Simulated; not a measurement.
Structure of amorphous Si20P4O50 (periodic cell): The frame is taken from the quench, at a set temperature of 300 K (mean kinetic temperature of the stretch 316 K), run with the CHGNet potential and a short-range wall. O atoms were pushed apart under 1.9 Å during the dynamics, to hinder bonds among them. The volume is set by the preparation, not predicted. It is a model cell: composition and starting density were chosen by hand, and all elements were melted together. The stretch lasted under a few ps.

```
O25P2Si10
1.0
   10.22134     0.00000     0.00000
    0.00000    10.22134     0.00000
    0.00000     0.00000    10.22134
Si P O
20 4 50
Direct
  0.14468   0.01920   0.51917
  0.52616   0.97107   0.75514
  0.42194   0.82433   0.99013
  0.03352   0.80961   0.66515
  0.61014   0.25862   0.81237
  0.82381   0.50485   0.10855
  0.12854   0.55735   0.51161
  0.24760   0.30708   0.61424
  0.75653   0.77329   0.80154
  0.26756   0.56271   0.08487
  0.40867   0.54346   0.55910
  0.36110   0.42415   0.82144
  0.02070   0.15531   0.28788
  0.40036   0.86019   0.51158
  0.54141   0.88380   0.24664
  0.03578   0.44311   0.26919
  0.88364   0.77922   0.07951
  0.54723   0.61994   0.13110
  0.87765   0.32219   0.89213
  0.14536   0.85068   0.93300
  0.80213   0.34506   0.60733
  0.02640   0.08929   0.99197
  0.67993   0.60347   0.58652
  0.80549   0.96887   0.29544
  0.13039   0.41774   0.60153
  0.84829   0.89184   0.17364
  0.66424   0.64979   0.73279
  0.15004   0.01100   0.93722
  0.66391   0.51113   0.12516
  0.56131   0.51458   0.53474
  0.78224   0.75803   0.96056
  0.79832   0.50047   0.58515
  0.73003   0.27128   0.91483
  0.09486   0.29691   0.30312
  0.14263   0.81847   0.78190
  0.66628   0.90536   0.77737
  0.50783   0.69059   0.99591
  0.28983   0.47963   0.95874
  0.01417   0.23819   0.94401
  0.27535   0.30374   0.76907
  0.87314   0.46901   0.95551
  0.83741   0.91256   0.42391
  0.26639   0.76776   0.01427
  0.37711   0.37520   0.54711
  0.06065   0.09783   0.13872
  0.66451   0.30568   0.66602
  0.03975   0.78535   0.03346
  0.43177   0.71919   0.57117
  0.41597   0.89209   0.84961
  0.37490   0.54827   0.72858
  0.24321   0.89534   0.51924
  0.08077   0.68630   0.58316
  0.89567   0.32985   0.73256
  0.89541   0.64108   0.15925
  0.59389   0.73872   0.22494
  0.43012   0.88987   0.35412
  0.47373   0.92327   0.10420
  0.84728   0.28176   0.48887
  0.27776   0.57704   0.45782
  0.48225   0.96595   0.60298
  0.02161   0.95793   0.59889
  0.13976   0.52362   0.16587
  0.39836   0.56028   0.17258
  0.20674   0.16355   0.56550
  0.50764   0.37611   0.85827
  0.90390   0.02104   0.95272
  0.53503   0.12150   0.80053
  0.89326   0.76801   0.72435
  0.89400   0.39450   0.20019
  0.03510   0.54469   0.38920
  0.70474   0.69542   0.48329
  0.86682   0.10884   0.26644
  0.65532   0.99704   0.26684
  0.10938   0.04941   0.36895
```

Calculation: PBE, scalar-relativistic without spin-orbit coupling (plane waves to 420 eV, PAW). Sampling: the zone centre alone; Fermi-Dirac width 0.02 eV; no spin polarisation.

What static pressure (without the ions' kinetic part) does the frame have on this sampling and cutoff?

1.85 GPa

Predict the force on each atom.


```csv
atom,Fx,Fy,Fz
Si1,0.89,1.05,0.14
Si2,-0.87,-0.69,-0.60
Si3,0.52,0.08,0.37
Si4,-0.08,0.72,-0.51
Si5,-1.38,1.74,-0.17
Si6,0.19,0.58,-0.47
Si7,2.39,-1.50,1.34
Si8,0.23,1.39,-1.66
Si9,-0.99,0.42,-0.60
Si10,-0.28,-0.36,0.83
Si11,-3.39,1.07,1.56
Si12,0.36,0.97,0.91
Si13,1.12,-1.74,-0.90
Si14,-0.08,-0.54,0.23
Si15,-0.46,1.54,-0.58
Si16,0.55,0.22,-0.80
Si17,2.58,-1.73,-1.69
Si18,-0.32,-0.79,0.85
Si19,1.19,-0.10,-0.65
Si20,-1.01,-1.07,1.20
P21,-0.02,0.70,1.59
P22,-1.60,0.23,0.15
P23,-1.08,-0.88,-1.80
P24,-0.23,1.13,2.47
O25,-0.87,1.24,-0.99
O26,-0.21,0.61,0.27
O27,0.74,0.36,1.14
O28,0.58,1.03,0.22
O29,-0.14,0.13,-0.29
O30,2.24,-0.11,0.95
O31,-0.72,-0.23,-1.20
O32,0.22,-0.85,0.83
O33,0.07,-1.27,0.56
O34,-0.84,0.07,0.05
O35,0.03,-0.48,0.27
O36,1.50,-1.22,0.53
O37,0.18,0.17,-1.38
O38,-0.22,-0.35,-1.19
O39,-0.62,0.59,-0.31
O40,-0.23,-0.92,1.44
O41,-0.04,0.07,0.96
O42,-0.15,0.30,-0.91
O43,1.22,-0.30,-0.12
O44,-0.53,-0.98,0.07
O45,1.00,0.59,-0.53
O46,0.15,-0.56,-0.17
O47,-1.11,0.80,-0.77
O48,0.21,-0.16,-0.58
O49,0.53,0.79,-0.62
O50,-0.23,0.43,-1.39
O51,0.90,0.41,0.21
O52,-0.53,0.27,0.26
O53,0.37,-0.01,-0.21
O54,-1.51,-0.81,-0.41
O55,0.78,-1.33,0.36
O56,-0.15,-0.02,1.26
O57,-0.56,-0.17,-0.35
O58,0.44,-0.90,-0.78
O59,0.24,-0.17,0.28
O60,-0.23,0.20,0.13
O61,0.10,-0.59,0.99
O62,-0.21,-0.39,-0.24
O63,1.18,0.64,0.47
O64,-0.52,-1.58,0.17
O65,1.01,-1.43,0.31
O66,0.17,-0.22,-0.08
O67,0.14,0.40,0.40
O68,-0.62,0.34,0.62
O69,0.76,0.84,0.55
O70,-1.81,-1.01,-1.60
O71,0.91,2.23,-0.83
O72,-0.26,0.97,1.01
O73,-0.25,-0.52,0.06
O74,-1.31,0.68,-0.64
```
(forces in eV/Å)
